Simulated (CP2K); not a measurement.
## How far to go with shifted k-point meshes: GaAs (R3m, 2 atoms in the cell)

```
GaAs
1.0
    4.01513     0.00000     0.00000
    2.00757     3.47720     0.00000
    2.00757     1.15907     3.27834
Ga As
1 1
Direct
  0.00508   0.00508   0.00508
  0.25000   0.25000   0.25000
```

Level of theory: CP2K 2026.2 with PBEsol, GPW, DZVP-MOLOPT-SR-GTH basis, GTH-PBE potentials (GTH_POTENTIALS).

Base settings: CUTOFF = 600 Ry; REL_CUTOFF = 50 Ry; SMEAR/METHOD = FERMI_DIRAC; ELECTRONIC_TEMPERATURE = 232.09 K; KPOINTS/SCHEME = MONKHORST-PACK 3 3 3; XC_FUNCTIONAL = PBE:PBESOL; Ga/BASIS_SET = DZVP-MOLOPT-SR-GTH-q13; Ga/POTENTIAL = GTH-PBE-q13; As/BASIS_SET = DZVP-MOLOPT-SR-GTH-q5; As/POTENTIAL = GTH-PBE-q5.

Shifted meshes do not hold Γ, so a gap read on them misses any band edge there.

Only quantities that move along the ladder and can be compared are tabulated.

The starting cell has typed, rounded lattice constants, without a prior relaxation at this level. Its lattice was rescaled by up to half a per cent. One atom was moved a little off its site on purpose. Values carry the incompleteness of an atom-centred basis. The potentials were made for another functional than the one used.

| KPOINTS/SCHEME | free energy less the last step's (meV/atom) | pressure (GPa) | largest difference of a force vector from the last step's (eV/Å) | gap on the mesh (eV) |
|---|---|---|---|---|
| MONKHORST-PACK 2 2 2 | 80.11 | 1.41 | 0.622 | 1.931 |
| MACDONALD 3 3 3 0.1666666667 0.1666666667 0.1666666667 | 10.29 | 1.10 | 0.103 | 1.250 |
| MONKHORST-PACK 4 4 4 | 2.39 | 1.10 | 0.007 | 1.240 |
| MACDONALD 5 5 5 0.1 0.1 0.1 | 0.93 | 1.11 | 0.013 | 1.043 |
| MONKHORST-PACK 6 6 6 | 0.49 | 1.12 | 0.014 | 1.052 |
| MACDONALD 7 7 7 0.07142857143 0.07142857143 0.07142857143 | 0.30 | 1.13 | 0.011 | 0.968 |
| MONKHORST-PACK 8 8 8 | 0.19 | 1.13 | 0.008 | 0.967 |
| MACDONALD 9 9 9 0.05555555556 0.05555555556 0.05555555556 | 0.12 | 1.13 | 0.005 | 0.871 |
| MONKHORST-PACK 10 10 10 | 0.08 | 1.13 | 0.004 | 0.793 |
| MACDONALD 11 11 11 0.04545454545 0.04545454545 0.04545454545 | 0.05 | 1.14 | 0.002 | 0.728 |
| MONKHORST-PACK 12 12 12 | 0.04 | 1.14 | 0.002 | 0.673 |
| MACDONALD 13 13 13 0.03846153846 0.03846153846 0.03846153846 | 0.02 | 1.14 | 0.001 | 0.627 |
| MONKHORST-PACK 14 14 14 | 0.02 | 1.14 | 0.001 | 0.588 |
| MONKHORST-PACK 16 16 16 | 0.01 | 1.14 | 0.000 | 0.524 |
| MONKHORST-PACK 18 18 18 | 0.00 | 1.14 | 0.000 | 0.475 |

Coarsest KPOINTS/SCHEME that holds the forces within 0.02 eV/Å of the last step, with all finer ones: MONKHORST-PACK 4 4 4; the step before is off by 0.10 eV/Å.

Coarsest KPOINTS/SCHEME that holds the free energy within 2 meV/atom of the last step, with all finer ones: MACDONALD 5 5 5 0.1 0.1 0.1; the step before is off by 2.4 meV/atom.

Coarsest KPOINTS/SCHEME that holds the pressure within 0.2 GPa of the last step, with all finer ones: MACDONALD 3 3 3 0.1666666667 0.1666666667 0.1666666667; the step before is off by 0.27 GPa.

The gap on the mesh jumps up and down from mesh to mesh; it is no smooth measure of convergence.
